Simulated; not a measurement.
We look at the energy of the free Si(111) sheet (cell A) over Si (diamond, Fd-3m). Reaction: 2 Si (diamond) → cell A. The sign is products less reactants. The value is per atom of the right-hand side.

Cell A: a sheet of composition Si2 laid out as a (111) plane of Si (diamond, Fd-3m), 2 atoms, hexagonal cell of 3.87 Å (13.0 Å²), symmetry P-3m1, 0.4 Å thick under 16 Å of vacuum, in-plane vectors held at the crystal's; planes from bottom to top: Si2; all atoms within 0.5 Å of the crystal's sites, so no reconstruction, which faces of such crystals often take at lower energy; a model cell; spin state with PBE: run without spin, k-point mesh 9×9×1.
```yaml
crystal:
  lattice:
    - [3.86787, 0.00000, 0.00000]
    - [-1.93393, 3.34967, 0.00000]
    - [0.00000, 0.00000, 16.44975]
  atoms:
    - { symbol: Si, position: [0.33333, 0.66667, 0.51367] }
    - { symbol: Si, position: [0.66667, 0.33333, 0.48633] }
```

Reference: Si (diamond, Fd-3m), 2 atoms in the cell, a perfect crystal on lattice vectors that match the other cells', k-point mesh 9×9×9 on the run's own vectors.

Plane-wave PAW calculations with the program, its default PAW set, cutoff 420 eV, 500 eV for r2SCAN. The structures are at rest with PBE, within the held lattices; other levels are single points on them. HSE06 runs on coarser k-point meshes, mended by the PBE difference between the two meshes. Neutral cells; Fermi-Dirac smearing of at most 0.05 eV in the solids, energies taken to zero width. The lattices are those relaxed with PBE or held as stated, so at other levels the solids can be strained, which adds to the spread. A dispersion term (D3(BJ), or D4 for r2SCAN) was computed beside these levels and is taken off wherever the name lacks it. No zero-point or thermal terms. A is buckled silicene, a semimetal whose bands touch at K: it shows partly filled levels on PBE's 9×9×1 mesh, which contains K, and none on HSE06's 5×5×1 mesh, which misses it. Cell A has symmetry P-3m1 and got no random move, so less symmetric positions, which may lie lower, weren't tried.

Question: What value does HSE06 give?

Answer: 730 meV/atom, for 2 Si (diamond) → cell A.

Question: What do the other levels give, and how wide is the spread?

Answer: 
```tsv
Functional	value (meV/atom)	less HSE06
PBE	642	-88
r2SCAN	714	-16
```

The levels span 88 meV/atom, from PBE (642) to HSE06 (730).
